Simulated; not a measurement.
Functionals compared on Cl on the 1x1 (0001) surface of Ti3Al (cut with top plane Al + 3 Ti), one in a 1x1 cell, started at the site 'top Ti', in the program (plane waves, PAW). The structure was relaxed with PBE; the other rows are single points on it, each with its references at the same level. Cutoff 420 eV (500 eV for r2SCAN).

Host crystal: Ti3Al, a metal or without a clear band gap (PBE).

Slab: 17 atoms, 7.1 Å thick at the start under the adsorbate (thin: gaps and levels are the slab's own); k 6x6x1, smearing 0.1 eV, dipole-corrected; 8 atoms held, the rest relaxed; symmetry of the start imposed; no spin, no spin-orbit, no U, no dispersion correction. At the end it is bonded to 3 Ti. In PBE it is, or lies within 0.03 eV of, the lowest of the starts that converged. These notes are the PBE run's. Adsorption energies are against ½ Cl2(g). A negative adsorption energy means that the adsorbate is more stable on the surface than in its reference.

```tsv
functional	adsorption energy (eV)	work function of the top face (eV)	change of the work function (eV)	rough cost of the single point
PBE	-3.57	4.33	0.03	–
RPBE	[?]	[?]	[?]	around 70 core-seconds (rough)
r2SCAN	-4.00	4.36	0.00	around 2.1 core-minutes (rough)
```

Question: Complete the blanks.

Answer: 
- RPBE, adsorption energy (eV): -3.34
- RPBE, work function of the top face (eV): 4.22
- RPBE, change of the work function (eV): 0.04

The program is a quantum-chemistry and plane-wave code.
